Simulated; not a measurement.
Starting structure for Sc on the 1x1 (111) surface of rock-salt TiN (cut with top plane Ti), one in a 3x3 cell, started at the site 'hollow Ti-Ti-Ti over Ti at depth 2.3 Å'.

Host crystal: rock-salt TiN, a metal or without a clear band gap (PBE).

```yaml
crystal:
  lattice:
    - [9.00904, 0.00000, 0.00000]
    - [-4.50452, 7.80206, 0.00000]
    - [0.00000, 0.00000, 26.50000]
  atoms:
    - { symbol: Ti, position: [0.11111, 0.22222, 0.36455] }
    - { symbol: Ti, position: [0.11111, 0.55556, 0.36455] }
    - { symbol: Ti, position: [0.11111, 0.88889, 0.36455] }
    - { symbol: Ti, position: [0.44444, 0.22222, 0.36455] }
    - { symbol: Ti, position: [0.44444, 0.55556, 0.36455] }
    - { symbol: Ti, position: [0.44444, 0.88889, 0.36455] }
    - { symbol: Ti, position: [0.77778, 0.22222, 0.36455] }
    - { symbol: Ti, position: [0.77778, 0.55556, 0.36455] }
    - { symbol: Ti, position: [0.77778, 0.88889, 0.36455] }
    - { symbol: N, position: [0.00000, 0.00000, 0.40645] }
    - { symbol: N, position: [0.00000, 0.33333, 0.40645] }
    - { symbol: N, position: [0.00000, 0.66667, 0.40645] }
    - { symbol: N, position: [0.33333, 0.00000, 0.40645] }
    - { symbol: N, position: [0.33333, 0.33333, 0.40645] }
    - { symbol: N, position: [0.33333, 0.66667, 0.40645] }
    - { symbol: N, position: [0.66667, 0.00000, 0.40645] }
    - { symbol: N, position: [0.66667, 0.33333, 0.40645] }
    - { symbol: N, position: [0.66667, 0.66667, 0.40645] }
    - { symbol: Ti, position: [0.22222, 0.11111, 0.45252] }
    - { symbol: Ti, position: [0.22222, 0.44444, 0.45252] }
    - { symbol: Ti, position: [0.22222, 0.77778, 0.45252] }
    - { symbol: Ti, position: [0.55556, 0.11111, 0.45252] }
    - { symbol: Ti, position: [0.55556, 0.44444, 0.45252] }
    - { symbol: Ti, position: [0.55556, 0.77778, 0.45252] }
    - { symbol: Ti, position: [0.88889, 0.11111, 0.45252] }
    - { symbol: Ti, position: [0.88889, 0.44444, 0.45252] }
    - { symbol: Ti, position: [0.88889, 0.77778, 0.45252] }
    - { symbol: N, position: [0.11111, 0.22222, 0.50000] }
    - { symbol: N, position: [0.11111, 0.55556, 0.50000] }
    - { symbol: N, position: [0.11111, 0.88889, 0.50000] }
    - { symbol: N, position: [0.44444, 0.22222, 0.50000] }
    - { symbol: N, position: [0.44444, 0.55556, 0.50000] }
    - { symbol: N, position: [0.44444, 0.88889, 0.50000] }
    - { symbol: N, position: [0.77778, 0.22222, 0.50000] }
    - { symbol: N, position: [0.77778, 0.55556, 0.50000] }
    - { symbol: N, position: [0.77778, 0.88889, 0.50000] }
    - { symbol: Ti, position: [0.00000, 0.00000, 0.54748] }
    - { symbol: Ti, position: [0.00000, 0.33333, 0.54748] }
    - { symbol: Ti, position: [0.00000, 0.66667, 0.54748] }
    - { symbol: Ti, position: [0.33333, 0.00000, 0.54748] }
    - { symbol: Ti, position: [0.33333, 0.33333, 0.54748] }
    - { symbol: Ti, position: [0.33333, 0.66667, 0.54748] }
    - { symbol: Ti, position: [0.66667, 0.00000, 0.54748] }
    - { symbol: Ti, position: [0.66667, 0.33333, 0.54748] }
    - { symbol: Ti, position: [0.66667, 0.66667, 0.54748] }
    - { symbol: N, position: [0.22222, 0.11111, 0.59355] }
    - { symbol: N, position: [0.22222, 0.44444, 0.59355] }
    - { symbol: N, position: [0.22222, 0.77778, 0.59355] }
    - { symbol: N, position: [0.55556, 0.11111, 0.59355] }
    - { symbol: N, position: [0.55556, 0.44444, 0.59355] }
    - { symbol: N, position: [0.55556, 0.77778, 0.59355] }
    - { symbol: N, position: [0.88889, 0.11111, 0.59355] }
    - { symbol: N, position: [0.88889, 0.44444, 0.59355] }
    - { symbol: N, position: [0.88889, 0.77778, 0.59355] }
    - { symbol: Ti, position: [0.11111, 0.22222, 0.63545] }
    - { symbol: Ti, position: [0.11111, 0.55556, 0.63545] }
    - { symbol: Ti, position: [0.11111, 0.88889, 0.63545] }
    - { symbol: Ti, position: [0.44444, 0.22222, 0.63545] }
    - { symbol: Ti, position: [0.44444, 0.55556, 0.63545] }
    - { symbol: Ti, position: [0.44444, 0.88889, 0.63545] }
    - { symbol: Ti, position: [0.77778, 0.22222, 0.63545] }
    - { symbol: Ti, position: [0.77778, 0.55556, 0.63545] }
    - { symbol: Ti, position: [0.77778, 0.88889, 0.63545] }
    - { symbol: Sc, position: [0.00000, 0.00000, 0.74564] }
```

Method: PBE (plane waves to 420 eV, PAW).

Model: 64-atom slab, 7.2 Å thick at the start under the adsorbate (thin: gaps and levels are the slab's own), 4x4x1 mesh, Fermi-Dirac 0.1 eV, dipole correction, 27 atoms held, the rest relaxed; held to the start's symmetry, so lower structures may exist; no spin, no spin-orbit, no U, no dispersion correction. Held atoms (counted from 1): 1, 2, 3, 4, 5, 6, 7, 8, 9, 10, 11, 12, 13, 14, 15, 16, 17, 18, 19, 20, 21, 22, 23, 24, 25, 26, 27.

Which atoms move most when this structure relaxes, how far, and what energy is gained?

the energy falls by 1.02 eV. At the end it is bonded to 3 Ti. In PBE it is, or lies within 0.03 eV of, the lowest of the starts that converged. Moves over a fifth of the largest (Å, atoms counted from 1):

```
atom    Δx    Δy     Δz
----  ----  ----  -----
Sc64  0.00  0.00  -0.66
```

Path of the relaxation:

| step | E − E_final (eV) | largest force component (eV/Å) |
|---|---|---|
| 1 | 1.019 | 2.356 |
| 2 | 0.554 | 2.026 |
| 3 | 0.193 | 1.282 |
| 4 | 0.020 | 0.251 |
| 5 | 0.003 | 0.064 |
| 6 | 0.000 | 0.009 |
